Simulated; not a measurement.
**The (111) surface of rutile TiO2 in its 1x1 cell (cut with top plane Ti, bottom plane 3 O + Ti), relaxed from an ideal cut (the real face may reconstruct), with unlike faces, outermost plane spacing 0.52 Å in the ideal cut**

Method: r2SCAN, at the PBE geometry (plane waves to 500 eV, PAW).

Slab: 36 atoms, O24Ti12, 12.5 Å thick at the start; k 5x5x1, smearing 0.025 eV, dipole-corrected; single point; on the structure that PBE left under its start's symmetry; no spin, no spin-orbit, no U.

```json
{
  "surface energy (mean of two unlike faces)": "1.78 J/m²",
  "gap_of_the_slab_on_its_k_mesh": "0.48 eV",
  "highest_filled_level_below_the_top_vacuum_level": "4.69 eV",
  "cost": "around 4 core-minutes (rough)"
}
```
